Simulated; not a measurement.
# Computed paths: interstitial H in beta Si3N4, charge state -1

System: interstitial H in beta Si3N4 (charge state -1). Computed with PBE, PAW (plane waves to 420 eV).

Settings: 224 host sites, the relaxed PBE lattice, the Γ point alone, smearing 0.01 eV, spin-restricted, no image-charge correction. Static, classical nuclei. The charge state is imposed; whether it is stable for some Fermi level was not computed. Sites that were not tried may lie lower.

Barriers: single points on a 2×2×2 k-point mesh shifted by half a step along c at the bands' geometries.

| Route | Start site over the lowest site run (eV) | Hop (Å) | Forward barrier (eV) | Backward barrier (eV) | Neighbours at the start | Neighbours at the saddle | Saddle order | Forward, on the band's own sampling (eV) |
|---|---|---|---|---|---|---|---|---|
| a concerted move, in which H travels most | 0.00 | 1.63 | 0.65 | 0.65 | Si at 1.55 Å | N at 2.18, N at 2.28; Si at 1.89, Si at 1.94 Å | first order | 0.66 |

Paths come from climbing-image nudged elastic band runs.  
